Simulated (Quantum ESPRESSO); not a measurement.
**Quantum ESPRESSO run on CuAgO₂ (Pmmm, 4 atoms in the cell): self-consistent single point**

Method: PBEsol, PSlibrary PAW (PBE) pseudopotentials (plane waves; Quantum ESPRESSO).

This input was run:

```fortran
&control
 calculation = 'scf'
 prefix = 'CuAgO2'
 outdir = './out'
 pseudo_dir = './'
 tprnfor = .true.
 tstress = .true.
/
&system
 ibrav = 8
 A = 2.8164400000
 B = 3.3538900000
 C = 5.4041800000
 nat = 4
 ntyp = 3
 ecutwfc = 55
 ecutrho = 330
 occupations = 'smearing'
 smearing = 'fd'
 degauss = 0.0073499
 input_dft = 'pbesol'
/
&electrons
 conv_thr = 1.0d-10
 mixing_beta = 0.5
/
ATOMIC_SPECIES
Cu    63.5460  Cu.pbe-dn-kjpaw_psl.1.0.0.UPF
Ag   107.8682  Ag.pbe-n-kjpaw_psl.1.0.0.UPF
O     15.9990  O.pbe-n-kjpaw_psl.0.1.UPF
ATOMIC_POSITIONS crystal
Cu    0.5000000000    0.5000000000    0.5000000000
Ag    0.0000000000    0.0000000000    0.0000000000
O     0.0000000000    0.5000000000    0.2708500000
O     0.0000000000    0.5000000000    0.7291500000
K_POINTS automatic
9 8 5  0 0 0
```

The program printed (abridged):

```
     file Cu.pbe-dn-kjpaw_psl.1.0.0.UPF: wavefunction(s)  4S 3D renormalized
     file Ag.pbe-n-kjpaw_psl.1.0.0.UPF: wavefunction(s)  5S 5P renormalized
     file O.pbe-n-kjpaw_psl.0.1.UPF: wavefunction(s)  2P renormalized
     G-vector sticks info
     --------------------
     sticks:   dense  smooth     PW     G-vecs:    dense   smooth      PW
     Sum         883     593    177                34889    18969    3155

     bravais-lattice index     =            8
     lattice parameter (alat)  =       5.3223  a.u.
     unit-cell volume          =     344.4893 (a.u.)^3
     number of atoms/cell      =            4
     number of atomic types    =            3
     number of electrons       =        34.00
     number of Kohn-Sham states=           21
     kinetic-energy cutoff     =      55.0000  Ry
     charge density cutoff     =     330.0000  Ry
     scf convergence threshold =      1.0E-10
     mixing beta               =       0.5000
     number of iterations used =            8  plain     mixing
     Exchange-correlation= PBESOL
                           (   1   4  10   8   0   0   0)

     crystal axes: (cart. coord. in units of alat)
               a(1) = (   1.000000   0.000000   0.000000 )
               a(2) = (   0.000000   1.190826   0.000000 )
               a(3) = (   0.000000   0.000000   1.918798 )

     reciprocal axes: (cart. coord. in units 2 pi/alat)
               b(1) = (  1.000000  0.000000  0.000000 )
               b(2) = (  0.000000  0.839753  0.000000 )
               b(3) = (  0.000000  0.000000  0.521160 )

     ./Cu.pbe-dn-kjpaw_psl.1.0.0.UPF
     Pseudo is Projector augmented-wave + core cor, Zval = 11.0
     Shape of augmentation charge: PSQ
     Using radial grid of 1199 points,  6 beta functions with:
     Q(r) pseudized with 0 coefficients

     ./Ag.pbe-n-kjpaw_psl.1.0.0.UPF
     Pseudo is Projector augmented-wave + core cor, Zval = 11.0
     Shape of augmentation charge: PSQ
     Using radial grid of 1237 points,  6 beta functions with:
     Q(r) pseudized with 0 coefficients

     ./O.pbe-n-kjpaw_psl.0.1.UPF
     Pseudo is Projector augmented-wave + core cor, Zval =  6.0
     Shape of augmentation charge: BESSEL
     Using radial grid of 1095 points,  4 beta functions with:
     Q(r) pseudized with 0 coefficients

     atomic species   valence    mass     pseudopotential
     Cu               11.00    63.54600     Cu( 1.00)
     Ag               11.00   107.86820     Ag( 1.00)
     O                 6.00    15.99900     O ( 1.00)

      8 Sym. Ops., with inversion, found

   Cartesian axes

     site n.     atom                  positions (alat units)
         1        Cu     tau(   1) = (   0.5000000   0.5954130   0.9593991  )
         2        Ag     tau(   2) = (   0.0000000   0.0000000   0.0000000  )
         3        O      tau(   3) = (   0.0000000   0.5954130   0.5197065  )
         4        O      tau(   4) = (   0.0000000   0.5954130   1.3990917  )

     number of k points=    75  Fermi-Dirac smearing, width (Ry)=  0.0073
                       cart. coord. in units 2pi/alat
        k(    1) = (   0.0000000   0.0000000   0.0000000), wk =   0.0055556
        k(    2) = (   0.0000000   0.0000000   0.1042319), wk =   0.0111111
        k(    3) = (   0.0000000   0.0000000   0.2084638), wk =   0.0111111
   [... 72 lines left out ...]

     Dense  grid:    34889 G-vectors     FFT dimensions: (  32,  40,  60)

     Smooth grid:    18969 G-vectors     FFT dimensions: (  25,  30,  50)

     Initial potential from superposition of free atoms

     starting charge      33.9994, renormalised to      34.0000

     Self-consistent Calculation

     iteration #  1     ecut=    55.00 Ry     beta= 0.50
     Davidson diagonalization with overlap
     ethr =  1.00E-02,  avg # of iterations =  3.0

     total energy              =    -641.91463937 Ry
     estimated scf accuracy    <       1.72238523 Ry

     iteration #  2     ecut=    55.00 Ry     beta= 0.50
     Davidson diagonalization with overlap
     ethr =  5.07E-03,  avg # of iterations =  2.2

     total energy              =    -642.58754168 Ry
     estimated scf accuracy    <       4.45903750 Ry

     iteration #  3     ecut=    55.00 Ry     beta= 0.50
     Davidson diagonalization with overlap
     ethr =  5.07E-03,  avg # of iterations =  2.0

     total energy              =    -642.85095700 Ry
     estimated scf accuracy    <       0.48816593 Ry

   [... 8 blocks of this kind left out ...]

     iteration # 12     ecut=    55.00 Ry     beta= 0.50
     Davidson diagonalization with overlap
     ethr =  4.46E-10,  avg # of iterations =  1.0

     total energy              =    -642.89770650 Ry
     estimated scf accuracy    <          6.0E-09 Ry

     iteration # 13     ecut=    55.00 Ry     beta= 0.50
     Davidson diagonalization with overlap
     ethr =  1.78E-11,  avg # of iterations =  2.3

     End of self-consistent calculation

          k = 0.0000 0.0000 0.0000 (  2387 PWs)   bands (ev):

   -11.0730  -9.8300   0.4645   2.4089   2.5059   3.2827   4.2744   4.6229
     4.9754   5.3765   5.3767   5.4236   5.4491   5.5782   5.8382   6.1878
     8.7267   9.1886   9.2568  13.7373  15.2034

          k = 0.0000 0.0000 0.1042 (  2382 PWs)   bands (ev):

   -11.0043  -9.9292   0.7790   2.4246   2.5279   3.2873   3.9937   4.3175
     4.8656   4.9279   5.4289   5.5726   5.6707   5.8822   5.9270   6.0922
     8.4811   9.1677   9.7156  12.9149  16.3696

   [... 73 blocks of this kind left out ...]

     the Fermi energy is     8.2739 ev

!    total energy              =    -642.89770650 Ry
     estimated scf accuracy    <          8.2E-11 Ry
     smearing contrib. (-TS)   =      -0.00472676 Ry
     internal energy E=F+TS    =    -642.89297974 Ry

     The total energy is F=E-TS. E is the sum of the following terms:
     one-electron contribution =     -73.88789323 Ry
     hartree contribution      =      74.39940663 Ry
     xc contribution           =     -80.65551047 Ry
     ewald contribution        =    -184.33978531 Ry
     one-center paw contrib.   =    -378.40919736 Ry

     convergence has been achieved in  13 iterations

     Forces acting on atoms (cartesian axes, Ry/au):

     atom    1 type  1   force =     0.00000000    0.00000000    0.00000000
     atom    2 type  2   force =     0.00000000    0.00000000    0.00000000
     atom    3 type  3   force =     0.00000000    0.00000000   -0.00471224
     atom    4 type  3   force =     0.00000000    0.00000000    0.00471224

     Total force =     0.006664     Total SCF correction =     0.000019

          total   stress  (Ry/bohr**3)                   (kbar)     P=      -20.95
  -0.00003353   0.00000000   0.00000000           -4.93        0.00        0.00
   0.00000000  -0.00018380   0.00000000            0.00      -27.04        0.00
   0.00000000   0.00000000  -0.00020988            0.00        0.00      -30.87

   JOB DONE.
```

The run converged in 13 iterations.

The starting cell comes from a database of computed structures (which also holds hypothetical and non-ambient phases and stackings), without a prior relaxation at this level. Spin polarisation is off, so a magnetic state, if there is one, cannot be reached. The run gives no clean gap (levels at the Fermi energy touch, overlap or are partly filled at this smearing), which alone does not show that the compound is a metal.

Cost on one core of a shared machine: roughly 80 s.
